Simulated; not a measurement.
The parent structure is ZrC in the rock salt structure (space group Fm-3m, No. 225; a = 4.709 Å; relaxed with 0.1 eV smearing). Axes: x, y, z lie along the cube axes.

The values are results of PBE/PAW, no spin-orbit coupling, not measurements.

For the base:

```
Property                        Result
-----------------------------  -------
Shortest interatomic distance  2.354 Å
Pressure                       0.0 GPa
Band gap                          zero
```

Modification: the cell is stretched by 1.50 % along z with no lateral relaxation; the atoms relax in the strained cell.

How does this affect the shortest interatomic distance?

The shortest interatomic distance remains 2.354 Å.

Estimate the effect on the energy relative to the base.

The energy grows by 4.0 meV/atom.

How does this affect the pressure?

The pressure (mean of the normal stresses, compression positive) goes from zero to -3.1 GPa.

How does this affect the band gap?

The band gap remains zero.

No phonon test of stability was made. The final runs are not spin-polarised.
